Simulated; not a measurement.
The reference is InAgTe$_{2}$ in the chalcopyrite structure (space group I-42d, No. 122; a = 6.3535 Å, c = 12.6374 Å). Axes: x, y, z lie along a, b, c of the conventional cell.

The values are results of LDA (PAW; 420 eV plane waves; spin-orbit coupling left out), not measurements.

Base values:

- Valley order: Γ 0.04 eV; X (0, 0, 1/2) 0.80 eV; M (1/2, 1/2, 1/2) 1.43 eV
- Pressure: 0.0 GPa
- Shortest interatomic distance: 5.120 bohr

Modification: the cell is stretched by 0.75 % along z with no lateral relaxation; the atoms keep their fractional coordinates, as the forces on them stay below 0.002 eV/Å.

**Question.** What happens to the valley order?

**Answer.** The valley order (the lowest conduction-band minima on the path, energy above the VBM, named in the base's zone) goes from Γ 0.04 eV; X (0, 0, 1/2) 0.80 eV; M (1/2, 1/2, 1/2) 1.43 eV to Γ 0.03 eV; X (0, 0, 1/2) 0.81 eV; M (1/2, 1/2, 1/2) 1.44 eV.

**Question.** Estimate the effect on the pressure.

**Answer.** The pressure (mean of the normal stresses, compression positive) goes from zero to -0.4 GPa.

**Question.** Predict the new energy relative to the base.

**Answer.** The energy rises by 0.3 meV/atom.

**Question.** What does the calculation give for the shortest interatomic distance after the change?

**Answer.** The shortest interatomic distance grows by 0.013 bohr (5.120 bohr → 5.133 bohr).

With Te present, leaving out spin-orbit coupling can change the band edges. Whether these cells are dynamically stable was not tested. All final runs are without spin polarisation. The Γ minimum lies above the VBM by less than the smearing width (0.05 eV), so both cells are at the edge of having no gap at this level.
